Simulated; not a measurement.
BP under a change: holes 1.5×10^21 cm⁻³

Take BP in the zinc blende structure (space group F-43m, No. 216; a = 4.537 Å) as the base.

Modification: 0.0350 holes added to each cell, a density of 1.5×10^21 cm⁻³, with a uniform compensating background at fixed cell and a 300 K Fermi–Dirac width.

Calculations: r2SCAN (PAW, no spin-orbit coupling). Γ-centred 29×29×29 mesh, Fermi–Dirac width 0.0259 eV.

The gap between the host's bands increases by 0.02 eV (1.41 eV → 1.43 eV) and the gap character stays indirect, Γ → a point along ⟨100⟩, 1.15 Å⁻¹ from Γ. The Fermi level relative to the doped band's edge (positive inside the band; to 0.05 eV) comes out as +0.40 eV.

Final structure:

```
CELL_PARAMETERS angstrom
      0.00000     2.26828     2.26828
      2.26828     0.00000     2.26828
      2.26828     2.26828     0.00000
ATOMIC_POSITIONS crystal
  P  0.75000 0.75000 0.75000
  B  0.00000 0.00000 0.00000
```
Cell charge +0.035012.

Charged cell with a jellium background: band edges are those of the host's band count, and energies are not comparable with the neutral cell. Relaxations can't break the symmetry they start with, and stability was not tested.
